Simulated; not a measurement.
Starting geometry of a relaxation of a model of amorphous Si₂₀B₁₀N₃₀Hf, as a machine-learned potential (CHGNet) left it. It is a model cell: composition and starting density were chosen by hand, and all elements were melted together. Formal charges leave 24 electrons over.

```
CELL_PARAMETERS angstrom
      9.20574     0.00000     0.00000
      0.00000     9.20574     0.00000
      0.00000     0.00000     9.20574
ATOMIC_POSITIONS crystal
  Si 0.14338 0.04423 0.96445
  Si 0.06887 0.68383 0.91971
  Si 0.88918 0.60357 0.66313
  Si 0.94560 0.19173 0.76941
  Si 0.40183 0.99887 0.77017
  Si 0.17068 0.43548 0.13779
  Si 0.87129 0.58797 0.07949
  Si 0.65215 0.02272 0.53937
  Si 0.80025 0.28537 0.12788
  Si 0.48091 0.38908 0.73335
  Si 0.03809 0.37753 0.47775
  Si 0.43859 0.79759 0.09006
  Si 0.35297 0.89195 0.49134
  Si 0.76308 0.84443 0.19140
  Si 0.03404 0.23164 0.16197
  Si 0.75641 0.53804 0.37970
  Si 0.53053 0.80193 0.86774
  Si 0.77907 0.84048 0.84999
  Si 0.40259 0.22293 0.01058
  Si 0.17337 0.45484 0.70080
  B  0.91164 0.90349 0.58797
  B  0.53635 0.04425 0.24290
  B  0.27698 0.05996 0.23006
  B  0.61995 0.51303 0.64487
  B  0.27194 0.58811 0.43919
  B  0.37068 0.51393 0.94842
  B  0.76529 0.40650 0.85291
  B  0.63036 0.26299 0.35896
  B  0.62868 0.19633 0.79205
  B  0.52748 0.71866 0.48738
  N  0.14429 0.06873 0.14854
  N  0.84191 0.03426 0.55326
  N  0.45670 0.63997 0.97998
  N  0.74038 0.52318 0.74711
  N  0.57742 0.89863 0.19520
  N  0.62530 0.59895 0.50319
  N  0.54489 0.87278 0.50748
  N  0.53633 0.27999 0.88960
  N  0.78202 0.65162 0.23453
  N  0.26781 0.99349 0.36778
  N  0.01578 0.17550 0.93760
  N  0.60575 0.11662 0.37565
  N  0.30995 0.10303 0.89734
  N  0.04723 0.57594 0.76251
  N  0.79146 0.43412 0.00618
  N  0.70658 0.37217 0.29719
  N  0.88221 0.73055 0.95802
  N  0.06545 0.28697 0.65311
  N  0.19929 0.47775 0.51117
  N  0.41749 0.12456 0.17508
  N  0.06257 0.57565 0.07913
  N  0.27025 0.96029 0.64127
  N  0.56361 0.09367 0.69234
  N  0.33667 0.39825 0.05687
  N  0.04146 0.23955 0.36068
  N  0.36599 0.70270 0.46453
  N  0.85165 0.78658 0.66924
  N  0.32619 0.47641 0.79522
  N  0.77436 0.25765 0.78708
  N  0.90443 0.51144 0.49298
  Hf 0.09109 0.06424 0.50805
```

Method: PBE, scalar-relativistic without spin-orbit coupling (plane waves to 420 eV, PAW). Sampling: the zone centre alone; Fermi-Dirac width 0.02 eV; no spin polarisation. The cell may change its volume and shape.

Cut-offs for bonds: Si-Si 2.60 Å, Si-B 2.28 Å, Si-N 2.06 Å, Si-Hf 2.89 Å, B-B 1.97 Å, B-N 1.74 Å, B-Hf 2.60 Å, N-N 1.70 Å, N-Hf 2.71 Å, Hf-Hf 3.34 Å. Two cations that share two anions don't count as bonded, nor two that share one unless they lie closer than Si-Si 2.38 Å, Si-B 2.09 Å, Si-Hf 2.81 Å, B-B 1.80 Å, B-Hf 2.53 Å, Hf-Hf 3.25 Å.

### Question
What does the relaxation do?

### Answer
The energy falls by 143 meV/atom in 31 steps, and the largest force component goes from 2.21 to 0.027 eV/Å. Self-consistency was reached. The volume changes by -3.0 %, to 756.9 Å³ (the energy change holds a step of up to some meV/atom where a fresh plane-wave basis is taken at the new cell). Stress components of up to 0.0 GPa stay. Mean coordination at one set of cut-offs (metal atoms count anions alone where O, N, F or Cl are present): Si 3.50 to 3.70, B 2.80 to 2.90, N 3.00 to 3.00, Hf 5.00 to 5.00. A later run seeded with moments kept them.

### Question
Which 12 atoms move most, and how (Å, apart from the cell's own change and a common shift)?

### Answer

| atom | dx | dy | dz |
|---|---|---|---|
| N41 | 0.21 | -0.90 | -1.03 |
| N32 | -0.68 | -0.63 | -0.93 |
| Si4 | -0.74 | -0.97 | 0.10 |
| Hf61 | 0.23 | 0.16 | 0.70 |
| Si14 | -0.13 | 0.35 | 0.63 |
| N56 | 0.17 | -0.28 | -0.61 |
| Si17 | 0.13 | -0.54 | -0.37 |
| B21 | -0.60 | 0.27 | -0.05 |
| B25 | -0.03 | -0.21 | -0.61 |
| Si6 | 0.11 | 0.39 | 0.32 |
| N48 | 0.45 | 0.25 | 0.05 |
| Si15 | 0.21 | 0.03 | 0.43 |
